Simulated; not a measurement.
```
CELL_PARAMETERS angstrom
      0.00000     5.42600     5.42600
      5.42926    -0.00152     5.42752
      5.42926     5.42752    -0.00152
ATOMIC_POSITIONS crystal
  Be 0.00606 0.98172 0.00617
  Be 0.98995 0.98886 0.51135
  Be 0.00984 0.51135 0.98886
  Be 0.99453 0.51356 0.49738
  Be 0.50606 0.00617 0.98172
  Be 0.50984 0.98886 0.51135
  Be 0.48995 0.51135 0.98886
  Be 0.49453 0.49738 0.51356
  Te 0.12490 0.12510 0.12510
  Te 0.12495 0.12405 0.62604
  Se 0.12519 0.62409 0.12552
  Se 0.12457 0.62543 0.62543
  Te 0.62490 0.12510 0.12510
  Se 0.62519 0.12552 0.62409
  Te 0.62495 0.62604 0.12405
  Se 0.62457 0.62543 0.62543
```

The mixing enthalpy is taken against the end members in the zinc blende type, relaxed in the same cell and mesh.

Levels used, each named beside its values: PBE (plane waves to 420 eV, PAW); HSE06 (plane waves to 420 eV, PAW). Geometries and values that name no level are of the first. No spin–orbit coupling; with elements this heavy it can move edges by tenths of an eV. Its k-point mesh 4×4×4, Fermi–Dirac width 0.01 eV. HSE06 ran on meshes of its own (3×3×3); its edges and gaps are taken over the mesh and over extra points off it, mostly where PBE has its edges.

Question: Give the composition and order of this alloy cell, and its volume, bond lengths, mixing enthalpy and gap.

Answer: A 16-atom cell of Be(Se,Te) started in the zinc blende structure, site fractions Se 0.500, Te 0.500, short-range order -0.17 among the nearest mixed sites of the first mixed sublattice (0 is random, a negative value favours unlike neighbours), space group Ima2 at the end, an ordered arrangement that its symmetry holds.
- volume per atom = 19.99 Å³
- Be–Te bonds (within 1.22 times the sum of covalent radii) = 2.410 Å on average, from 2.385 to 2.442 (16)
- Be–Se bonds (within 1.22 times the sum of covalent radii) = 2.294 Å on average, from 2.242 to 2.333 (16)
- mixing enthalpy per site of the mixed sublattice = 83 meV
- departure of the mean lattice parameter from Vegard's line = under 0.15 %, inside the noise of the relaxations
- PBE gap over the mesh and listed points off it = 1.83 eV
- HSE06 gap (3×3×3 mesh) = 2.55 eV
